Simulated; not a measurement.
```
CELL_PARAMETERS angstrom
     15.50000     0.00000     0.00000
      0.00000    14.50000     0.00000
      0.00000     0.00000     4.20132
ATOMIC_POSITIONS crystal
  W  0.37033 0.39730 0.00000
  W  0.35719 0.50000 0.50000
  W  0.37033 0.60270 0.00000
  W  0.50000 0.39270 0.50000
  W  0.50000 0.50000 0.00000
  W  0.50000 0.60730 0.50000
  W  0.62967 0.39730 0.00000
  W  0.64281 0.50000 0.50000
  W  0.62967 0.60270 0.00000
```

Level of theory: PBE (plane waves to 420 eV, PAW). Mesh 1×1×14. No spin polarisation, so a magnetic state wasn't tested. It repeats along c; a and b span vacuum. A model structure. It keeps the symmetry and period of its start, so it need not be a minimum against all distortions. Values not marked SOC lack spin–orbit coupling. Buckling under compression is shut out by symmetry and the short period.

Task: Say what this body is, and give its properties.

Result: Bare W wire along [110], 9 atoms a period. An idealised model, cut from the bulk lattice.
* **largest distance between nuclei across the axis**: 5.00 Å
* **energy over the bulk W**: +2336 meV/atom
* **PBE gap**: none (under 0.01 eV)
* **axial stiffness dF/dε**: 61 nN
